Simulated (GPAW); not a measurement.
**Short convergence ladders for SnO (P4mm, 4 atoms in the cell)**

```
SnO
1.0
    3.78100     0.00000     0.00000
    0.00000     3.78100     0.00000
    0.00000     0.00000     4.81580
Sn O
2 2
Direct
  0.50000   0.00000   0.77238
  0.00000   0.50000   0.23800
  0.50000   0.50000   0.00000
  0.00000   0.00000   0.00000
```

Base method: PBEsol, GPAW PAW datasets PBEsol (made by gpaw-setup) (plane waves; GPAW).

Base settings: mode = pw; ecut = 950 eV; xc = PBEsol; kpts = 3 3 3; mesh shift (steps) = 0 0 0; occupations.name = fermi-dirac; occupations.width = 0.02 eV; nbands = -4; convergence.bands = -2; symmetry.symmorphic = false.

**The setting conv density**

Moved along: convergence.energy, convergence.eigenstates.

The mesh stays at the base's, so the ladder's end is converged at best in this setting alone.

Only quantities that move along the ladder and can be compared are tabulated; the gap is left out on so coarse a mesh.

| convergence.density | largest difference of a force vector from the last step's (eV/Å) |
|---|---|
| 0.01 e/electron | 0.552 |
| 0.001 e/electron | 0.016 |
| 0.0001 e/electron | 0.021 |
| 1e-06 e/electron | 0.000 |
| 1e-07 e/electron | 0.000 |

Coarsest convergence.density that holds the forces within 0.01 eV/Å of the last step, with all finer ones: 1e-06 e/electron; the step before is off by 0.021 eV/Å.

**The width of Fermi-Dirac smearing**

The mesh stays at the base's, so the ladder's end is converged at best in this setting alone.

Only quantities that move along the ladder and can be compared are tabulated; the gap is left out on so coarse a mesh.

```tsv
occupations.width	free energy less the last step's (meV/atom)	largest difference of a force vector from the last step's (eV/Å)
1 eV	-289.02	0.353
0.5 eV	-31.37	0.075
0.2 eV	-0.92	0.024
0.1 eV	0.00	0.000
```

Widest occupations.width that holds the free energy within 5 meV/atom of the last step, with all finer ones: 0.2 eV; the step before is off by 31 meV/atom.

Widest occupations.width that holds the forces within 0.02 eV/Å: not settled: the last two steps still differ by 0.024 eV/Å, over half the tolerance, so the ladder does not show it.

On the base run: the starting cell has typed, rounded lattice constants, without a prior relaxation at this level. Its lattice was rescaled by up to half a per cent. One atom was moved a little off its site on purpose. In the base run, forces exceed 1 eV/Å.
